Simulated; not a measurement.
Consider ZnGeP₂ in the chalcopyrite structure (space group I-42d, No. 122; a = 5.4242 Å, c = 10.7095 Å). Axes: x, y, z lie along a, b, c of the conventional cell.

Perturbation: uniaxial strain ε_xx = −1.44 %, all other strain components held at zero, atoms relaxed at fixed cell.

Computed with PBEsol (plane waves to 420 eV, PAW, spin-orbit coupling left out).

Task: Give the band edges at the high-symmetry points of the new zone, measured from its valence-band maximum.

Result: 
```csv
point,valence edge (eV),conduction edge (eV)
Γ,0.00,1.26
X,-1.39,1.10
F₂,-0.90,1.24
Σ₀,-0.90,1.24
Y₀,-0.95,1.34
U₀,-0.95,1.34
R,-1.01,2.37
W,-1.13,1.87
S,-1.06,2.42
T,-0.77,1.20
```

The gap is 1.01 eV, indirect, Γ → X–F₂ (33 % along).

No phonon test of stability was made. k-point labels follow each cell's own Brillouin zone.

The program is an electronic-structure code.
